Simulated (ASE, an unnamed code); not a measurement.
A thermal frame of CoSi2 (fluorite type), cell Co32Si64, begun in the crystal structure [in the CHGNet run: it stayed crystalline; mean temperature 1470 K (target 1470 K); density 4.68 g/cm³, volume +6 % from the start crystal's], from MD with the machine-learned potential CHGNet 0.3.0 in ASE at 1470 K. The numbers are results of r2SCAN (plane waves, PAW; the unnamed code), not measurements.

```json
{
 "plane_wave_cutoff": "500 eV",
 "k-points": "one point, (1/4, 1/4, 1/4)",
 "Fermi-Dirac width": "0.127 eV",
 "spin": "not polarised; no spin-orbit coupling"
}
```

A check of the k-sampling: on the last frame of the same run a denser mesh moved the PBE forces by 0.031 eV/Å rms, the static pressure by 0.07 GPa and the free energy by 2 meV/atom. CHGNet's forces on these frames are only 0.71 times the DFT ones, so the atoms are displaced more than DFT's own dynamics would at this temperature.

```yaml
crystal:
  lattice:
    - [10.93609, 0.00000, 0.00000]
    - [0.00000, 10.93609, 0.00000]
    - [0.00000, 0.00000, 10.93609]
  atoms:
    - { symbol: Co, position: [0.97328, 0.00301, 0.02938] }
    - { symbol: Si, position: [0.12062, 0.40082, 0.39299] }
    - { symbol: Si, position: [0.12233, 0.15614, 0.38750] }
    - { symbol: Co, position: [0.99960, 0.27425, 0.27670] }
    - { symbol: Si, position: [0.09560, 0.15762, 0.14163] }
    - { symbol: Si, position: [0.09770, 0.39605, 0.12020] }
    - { symbol: Co, position: [0.21213, 0.01472, 0.22877] }
    - { symbol: Si, position: [0.32056, 0.42542, 0.08174] }
    - { symbol: Si, position: [0.38267, 0.16568, 0.12436] }
    - { symbol: Co, position: [0.24107, 0.27228, 0.01777] }
    - { symbol: Si, position: [0.33060, 0.14656, 0.35423] }
    - { symbol: Si, position: [0.37236, 0.37523, 0.36376] }
    - { symbol: Co, position: [0.99348, 0.00956, 0.53256] }
    - { symbol: Si, position: [0.11046, 0.40934, 0.87410] }
    - { symbol: Si, position: [0.14659, 0.08824, 0.90517] }
    - { symbol: Co, position: [0.98455, 0.26404, 0.76761] }
    - { symbol: Si, position: [0.13668, 0.14701, 0.66399] }
    - { symbol: Si, position: [0.13295, 0.40945, 0.64679] }
    - { symbol: Co, position: [0.27521, 0.01675, 0.76058] }
    - { symbol: Si, position: [0.38192, 0.37527, 0.61665] }
    - { symbol: Si, position: [0.37166, 0.12487, 0.60615] }
    - { symbol: Co, position: [0.24826, 0.26225, 0.52065] }
    - { symbol: Si, position: [0.35231, 0.15273, 0.88474] }
    - { symbol: Si, position: [0.35700, 0.36212, 0.85988] }
    - { symbol: Co, position: [0.99132, 0.50899, 0.01006] }
    - { symbol: Si, position: [0.08663, 0.94570, 0.38112] }
    - { symbol: Si, position: [0.10366, 0.65077, 0.39226] }
    - { symbol: Co, position: [0.97052, 0.77846, 0.28623] }
    - { symbol: Si, position: [0.10547, 0.63200, 0.16422] }
    - { symbol: Si, position: [0.08721, 0.88620, 0.15250] }
    - { symbol: Co, position: [0.24623, 0.48599, 0.24988] }
    - { symbol: Si, position: [0.34275, 0.89999, 0.12738] }
    - { symbol: Si, position: [0.36421, 0.62989, 0.10658] }
    - { symbol: Co, position: [0.23805, 0.73672, 0.02258] }
    - { symbol: Si, position: [0.31014, 0.64617, 0.37798] }
    - { symbol: Si, position: [0.31888, 0.89703, 0.36710] }
    - { symbol: Co, position: [0.96778, 0.50380, 0.51976] }
    - { symbol: Si, position: [0.06597, 0.87034, 0.90516] }
    - { symbol: Si, position: [0.12608, 0.65829, 0.89431] }
    - { symbol: Co, position: [0.00304, 0.74257, 0.76826] }
    - { symbol: Si, position: [0.06246, 0.62518, 0.65257] }
    - { symbol: Si, position: [0.11945, 0.89454, 0.65764] }
    - { symbol: Co, position: [0.27100, 0.49867, 0.74734] }
    - { symbol: Si, position: [0.38366, 0.89721, 0.62883] }
    - { symbol: Si, position: [0.37843, 0.63889, 0.63797] }
    - { symbol: Co, position: [0.22044, 0.77351, 0.51212] }
    - { symbol: Si, position: [0.36442, 0.64271, 0.87445] }
    - { symbol: Si, position: [0.34095, 0.89893, 0.90857] }
    - { symbol: Co, position: [0.48499, 0.02524, 0.02590] }
    - { symbol: Si, position: [0.59995, 0.39284, 0.40726] }
    - { symbol: Si, position: [0.61070, 0.10450, 0.37754] }
    - { symbol: Co, position: [0.49467, 0.23775, 0.28081] }
    - { symbol: Si, position: [0.61756, 0.13401, 0.17657] }
    - { symbol: Si, position: [0.58816, 0.37382, 0.13704] }
    - { symbol: Co, position: [0.73510, 0.00949, 0.27482] }
    - { symbol: Si, position: [0.84206, 0.41473, 0.14977] }
    - { symbol: Si, position: [0.87467, 0.12340, 0.12530] }
    - { symbol: Co, position: [0.74154, 0.23278, 0.01882] }
    - { symbol: Si, position: [0.88107, 0.10689, 0.37144] }
    - { symbol: Si, position: [0.86179, 0.37707, 0.38573] }
    - { symbol: Co, position: [0.45392, 0.00275, 0.45424] }
    - { symbol: Si, position: [0.62190, 0.35057, 0.90771] }
    - { symbol: Si, position: [0.61723, 0.11164, 0.88426] }
    - { symbol: Co, position: [0.51060, 0.24377, 0.74659] }
    - { symbol: Si, position: [0.57819, 0.08051, 0.62569] }
    - { symbol: Si, position: [0.60952, 0.35105, 0.60810] }
    - { symbol: Co, position: [0.71690, 0.99557, 0.74814] }
    - { symbol: Si, position: [0.86409, 0.34266, 0.63725] }
    - { symbol: Si, position: [0.86014, 0.11613, 0.63890] }
    - { symbol: Co, position: [0.74156, 0.22523, 0.49609] }
    - { symbol: Si, position: [0.85324, 0.14156, 0.87302] }
    - { symbol: Si, position: [0.87702, 0.36131, 0.91877] }
    - { symbol: Co, position: [0.47202, 0.48928, 0.98476] }
    - { symbol: Si, position: [0.61201, 0.86955, 0.39880] }
    - { symbol: Si, position: [0.60754, 0.66456, 0.34260] }
    - { symbol: Co, position: [0.44781, 0.73794, 0.24645] }
    - { symbol: Si, position: [0.60376, 0.61112, 0.11704] }
    - { symbol: Si, position: [0.57733, 0.89265, 0.14123] }
    - { symbol: Co, position: [0.72473, 0.52377, 0.27231] }
    - { symbol: Si, position: [0.78830, 0.85822, 0.16913] }
    - { symbol: Si, position: [0.85935, 0.62236, 0.14551] }
    - { symbol: Co, position: [0.74831, 0.72903, 0.00183] }
    - { symbol: Si, position: [0.87411, 0.63298, 0.38514] }
    - { symbol: Si, position: [0.85238, 0.88433, 0.45142] }
    - { symbol: Co, position: [0.46748, 0.52691, 0.47999] }
    - { symbol: Si, position: [0.57068, 0.86585, 0.89054] }
    - { symbol: Si, position: [0.60091, 0.60375, 0.88041] }
    - { symbol: Co, position: [0.50747, 0.77017, 0.73458] }
    - { symbol: Si, position: [0.60966, 0.58577, 0.61050] }
    - { symbol: Si, position: [0.62730, 0.87789, 0.62675] }
    - { symbol: Co, position: [0.69387, 0.46515, 0.76259] }
    - { symbol: Si, position: [0.88618, 0.90238, 0.68375] }
    - { symbol: Si, position: [0.83591, 0.61343, 0.64375] }
    - { symbol: Co, position: [0.72227, 0.73379, 0.53054] }
    - { symbol: Si, position: [0.85024, 0.59645, 0.89509] }
    - { symbol: Si, position: [0.84884, 0.89372, 0.93741] }
```

**Question.** Give the forces on atoms 16, 26, 36, 50, 57, 69, 73, 79, 89, 96 (eV/Å), the static pressure (no kinetic part).

**Answer.** 
| atom | Fx Fy Fz |
|---|---|
| Co16 | 1.169 -0.878 0.441 |
| Si26 | 1.175 -3.966 -1.546 |
| Si36 | -0.126 -1.539 -0.410 |
| Si50 | 1.114 -0.754 -3.092 |
| Si57 | -2.493 1.794 2.857 |
| Si69 | -0.635 1.588 -0.092 |
| Co73 | 1.451 0.544 0.357 |
| Co79 | 0.220 -1.257 -0.464 |
| Si89 | -0.497 0.944 1.251 |
| Si96 | -1.766 -1.126 -1.957 |
* **static pressure (no kinetic part)**: -2.05 GPa
